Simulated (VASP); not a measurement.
# Mg2Si: energy against volume

Mg2Si (antifluorite, Fm-3m, 21.052 Å³/atom and stress up to 0.08 GPa in the relaxed cell, cube axes along x, y and z) under an equal strain ε along all three axes. PBEsol in VASP (plane waves, PAW), 480 eV, 8×8×8 Γ-centred mesh, Gaussian smearing 0.05 eV; ions are relaxed, or left where forces stay under 0.02 eV/Å, within the symmetry of each cell.

Here V stands for volume and E for E less E0.

| volume (Å³/atom) | E less E0 (meV/atom) | pressure (GPa) |
|---|---|---|
| 19.2135 | ? | ? |
| 19.8139 | 15.00 | 3.97 |
| 20.1187 | 8.45 | 2.91 |
| 20.4267 | 3.82 | 1.90 |
| 20.7377 | 1.03 | 0.96 |
| 21.0519 | 0.00 | 0.08 |
| 21.3693 | 0.65 | -0.75 |
| 21.6898 | 2.92 | -1.52 |
| 22.0135 | 6.72 | -2.24 |
| 22.3405 | 11.99 | -2.92 |

Fit E of the 9 rows that show it with the third-order Birch-Murnaghan form, a cubic in V^(-2/3). With u = V^(-2/3) - 0.131, the rows have u = 0.005569, 0.004187, 0.002824, 0.001483, 0.000161, -0.001141, -0.002423, -0.003687, -0.004932. Least squares gives E = -0.009 - 23.9·u + 488357·u² - 23837·u³. Residuals (row less fit): 0.000, -0.001, 0.002, 0.000, 0.000, -0.004, 0.004, 0.001, -0.001; standard error 0.003 (degrees of freedom: 5). Its minimum lies at u = 0.000024, so V0 = (0.131024)^(-3/2) = 21.08. There d²E/du² = 976700 and d³E/du³ = -143000, so B0 = (4/9) × 21.08^(-7/3) × 976700 × 0.160218 = 56.6 GPa (the last factor turns the table's units into GPa), and B0' = 4 + (2/3) × 0.131024 × (-143000)/976700 = 4.0. B0' rests on the cubic coefficient alone and has a standard error well under 0.1 from these residuals.

Question: Estimate the missing E (V = 19.2135); what did the run itself give?

Answer: u = 0.008400, so E = -0.009 - 23.9 × 0.008400 + 488357 × 0.008400² - 23837 × 0.008400³ = 34.235 meV/atom. The calculation gives 34.21 meV/atom, 0.025 meV/atom below the prediction (0.1 % of the range of E in the table). The row lies outside the fitted rows, so this is an extrapolation. The scatter of the fitted rows lies at the last printed digit.

This level leaves no gap over 0.05 eV at strain -3.00, -2.00 %. Other structures, which can take over under pressure, weren't tried. The same form fitted to the pressure column gives B0' = 4.0; series where the two differ by over 0.4 aren't shown. Rows are the converged runs of the series near zero and its far end, less any whose ions stayed unrelaxed beside relaxed ones; series whose fitted rows scatter by over a few per cent of the range, as at a crossing or softening among them, aren't shown in this form.
